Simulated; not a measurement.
# Ag: energy against volume

Ag (fcc, Fm-3m, 16.010 Å³/atom at rest, cube axes along x, y and z) under an equal strain ε along all three axes. LDA in a plane-wave DFT program (PAW, default set), 420 eV, 28×28×28 Γ-centred mesh, Fermi-Dirac smearing 0.10 eV; ions are relaxed within the symmetry of each cell.

Here V stands for volume and E for E less E0.

```csv
volume (Å³/atom),E less E0 (meV/atom),pressure (GPa)
15.069,27.27,9.99
15.301,14.94,7.16
15.535,6.45,4.56
15.772,1.55,2.18
16.010,0.00,0.00
16.252,1.58,-1.99
16.496,6.08,-3.81
16.742,13.30,-5.47
16.990,23.04,-6.97
17.495,?,?
```

Task: Using the third-order Birch-Murnaghan form, a cubic in V^(-2/3), estimate the missing E at V = 17.495 from the other rows, showing the fit.

Result: With u = V^(-2/3) - 0.157, the rows have u = 0.006912, 0.005251, 0.003617, 0.002004, 0.000425, -0.001142, -0.002683, -0.004198, -0.005689. Least squares gives E = 0.124 - 560.34·u + 627460·u² + 3152968·u³. Residuals (row less fit): 0.001, 0.001, -0.005, 0.004, 0.001, 0.002, -0.003, -0.001, 0.001; standard error 0.004 (degrees of freedom: 5). Its minimum lies at u = 0.000445, so V0 = (0.157445)^(-3/2) = 16.01. There d²E/du² = 1263000, so B0 = (4/9) × 16.01^(-7/3) × 1263000 × 0.160218 = 139 GPa (the last factor turns the table's units into GPa). At the withheld row, u = -0.008615, so E = 0.124 - 560.34 × (-0.008615) + 627460 × (-0.008615)² + 3152968 × (-0.008615)³ = 49.504 meV/atom. The calculation gives 49.38 meV/atom, 0.124 meV/atom below the prediction (0.3 % of the range of E in the table). The row lies outside the fitted rows, so this is an extrapolation. The fitted rows scatter only by rounding.

In a metal these values are sensitive to mesh and smearing; energies are taken to zero smearing, stresses follow the free energy. Other structures, which can take over under pressure, weren't tried. Rows are the converged runs of the series near zero and its far end; series whose fitted rows scatter by over a few per cent of the range, as at a crossing or softening among them, aren't shown in this form.
